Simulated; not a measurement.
A free linear chain of Be atoms, stretched and compressed along its axis from its relaxed period of 4.308 Å, which holds two equally spaced atoms, atoms relaxed at each length.

These are PBE (plane waves to 420 eV, PAW) values and carry that method's errors. Mesh 1×1×72. No spin polarisation, so a magnetic state wasn't tested. It repeats along c; a and b span vacuum. A hypothetical model. It keeps the symmetry and period of its start, so it need not be a minimum against all distortions. Pairing along the axis, which can open a gap, is among the distortions not tried. Buckling under compression is shut out by symmetry and the short period. Energies are free energies at a Fermi–Dirac width of 0.02 eV, from the unstrained cell.

```json
[
 {"strain (%)": "-3.0", "energy (meV a period)": "+29", "axial force (nN)": "-0.72", "PBE gap (eV)": "0.20"},
 {"strain (%)": "-1.5", "energy (meV a period)": "+7", "axial force (nN)": "-0.35", "PBE gap (eV)": "0.25"},
 {"strain (%)": "0.0", "energy (meV a period)": "0", "axial force (nN)": "-0.01", "PBE gap (eV)": "0.30"},
 {"strain (%)": "+1.5", "energy (meV a period)": "+6", "axial force (nN)": "+0.29", "PBE gap (eV)": "0.34"},
 {"strain (%)": "+3.0", "energy (meV a period)": "+23", "axial force (nN)": "+0.57", "PBE gap (eV)": "0.39"}
]
```

The slope of the force at zero strain is 21 nN.
